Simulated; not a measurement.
AlAs under load (space group I-4m2), PBEsol with spin-orbit coupling, rigid bands. Condition of this run: uniaxial stress zz = 2 GPa (compression positive) (the target of the relaxation). Band gap 1.02 eV, N_c = 6.21e18 cm⁻³ and N_v = 6.14e18 cm⁻³ at 300 K, conductivity masses along y (a = (0.00, 2.87, 2.75) Å; b = (2.87, 0.00, 2.75) Å; c = (2.87, 2.87, 0.00) Å) of 0.267 mₑ (electrons) and 0.543 mₑ (holes). Take k_BT = 0.02585 eV.

Problem. What thermal injection velocity √(2k_BT/πm) limits a ballistic channel along the direction named?

Solution. 1.04e7 cm/s for electrons and 7.30e6 cm/s for holes, a ratio of √(m_h/m_e) = 1.43, for dilute carriers.

Problem. Find the intrinsic carrier density and the intrinsic Fermi level.

Solution. n_i = √(N_c N_v) exp(−E_g/2k_BT) = 6.17e18 × exp(−19.73) = 1.7e10 cm⁻³. The level lies (k_BT/2) ln(N_v/N_c) = 0 meV from mid-gap (positive towards the conduction band). Each 0.1 eV added to the gap lowers n_i by a factor of 6.9.

Problem. A film of it is 8 nm thick, with its normal along the direction named. Estimate the confinement energies in an infinite well.

Solution. ħ²π²/(2m t²) = 0.376 eV·nm²/(m/mₑ × t²) gives 22.0 meV for electrons and 10.8 meV for holes, so the gap would widen to about 1.05 eV. Finite barriers and nonparabolic bands lower this, and with several valleys or bands the heaviest mass along the normal sets the lowest level, not this average.

Rigid bands with the computed gap; masses take one relaxation time for all states.
